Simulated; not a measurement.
# K2MgH4, element substitutions

Consider K₂MgH₄ (space group I4/mmm, No. 139).

```
K2MgH4
1.0
   -2.00526     2.00526     6.76844
    2.00526    -2.00526     6.76844
    2.00526     2.00526    -6.76844
K Mg H
2 1 4
Cartesian
  0.00000   0.00000   8.71795
  0.00000   0.00000   4.81894
  0.00000   0.00000   0.00000
  2.00526   0.00000   0.00000
  0.00000   2.00526   0.00000
  0.00000   0.00000  11.53452
  0.00000   0.00000   2.00237
```

Each row replaces one element on all its sites; cell and atoms are relaxed.

All numbers come from r2SCAN/PAW, no spin-orbit coupling, earlier PAW set.

Base values:

```
Property            Value
---------------  --------
Volume per atom  15.55 Å³
```

Problem. The aim is a volume per atom between 21.45 Å³ and 23.97 Å³. Which of these changes reaches it?
A. H → Ag
B. Mg → Sr
C. Mg → Lu

Solution. B, Mg → Sr. It gives 22.75 Å³; H → Ag gives 32.57 Å³; Mg → Lu gives 17.94 Å³. Changes not listed may reach it too

No phonon test of stability was made. As relaxed here, K2MgAg4, K2SrH4 and K2LuH4 are hypothetical phases, not in the database extracts checked. The final runs are not spin-polarised. An odd electron count without spin: K2LuH4.
